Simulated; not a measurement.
The starting structures come from a database of crystals and need not be the phases stable at ambient conditions.

 Where the default PAW files enter, the runs use the earlier of the program's two default sets.

**Evanescent states of S (P3_221, not sure to be the ambient phase, 9 atoms a cell, 23.4 Å³ an atom) along the normal of (100)**

Method: r2SCAN (plane waves, PAW).

The gap is the functional's own, uncorrected, and κ follows it; spin-orbit coupling is left out.

Energies count from the valence-band top; κ is the least over a 8×4 mesh across the current.

```json
[
 {"E (eV)": "0.06", "κ (1/Å)": "0.156", "where": "off Γ"},
 {"E (eV)": "0.17", "κ (1/Å)": "0.229", "where": "off Γ"},
 {"E (eV)": "0.28", "κ (1/Å)": "0.251", "where": "off Γ"},
 {"E (eV)": "0.39", "κ (1/Å)": "0.269", "where": "off Γ"},
 {"E (eV)": "0.49", "κ (1/Å)": "?", "where": "off Γ"},
 {"E (eV)": "0.60", "κ (1/Å)": "?", "where": "off Γ"},
 {"E (eV)": "0.71", "κ (1/Å)": "?", "where": "off Γ"},
 {"E (eV)": "0.82", "κ (1/Å)": "?", "where": "off Γ"},
 {"E (eV)": "0.94", "κ (1/Å)": "?", "where": "off Γ"},
 {"E (eV)": "1.04", "κ (1/Å)": "?", "where": "off Γ"},
 {"E (eV)": "1.16", "κ (1/Å)": "?", "where": "off Γ"},
 {"E (eV)": "1.26", "κ (1/Å)": "?", "where": "off Γ"},
 {"E (eV)": "1.38", "κ (1/Å)": "?", "where": "off Γ"},
 {"E (eV)": "1.49", "κ (1/Å)": "?", "where": "off Γ"},
 {"E (eV)": "1.59", "κ (1/Å)": "?", "where": "off Γ"},
 {"E (eV)": "1.71", "κ (1/Å)": "0.252", "where": "off Γ"},
 {"E (eV)": "1.81", "κ (1/Å)": "0.222", "where": "off Γ"},
 {"E (eV)": "1.93", "κ (1/Å)": "0.183", "where": "off Γ"},
 {"E (eV)": "2.04", "κ (1/Å)": "0.118", "where": "off Γ"}
]
```

Question: Some entries are withheld; supply them.

Answer: 
- 0.49, κ (1/Å): 0.284
- 0.60, κ (1/Å): 0.297
- 0.71, κ (1/Å): 0.308
- 0.82, κ (1/Å): 0.317
- 0.94, κ (1/Å): 0.324
- 1.04, κ (1/Å): 0.331
- 1.16, κ (1/Å): 0.334
- 1.26, κ (1/Å): 0.323
- 1.38, κ (1/Å): 0.309
- 1.49, κ (1/Å): 0.293
- 1.59, κ (1/Å): 0.274
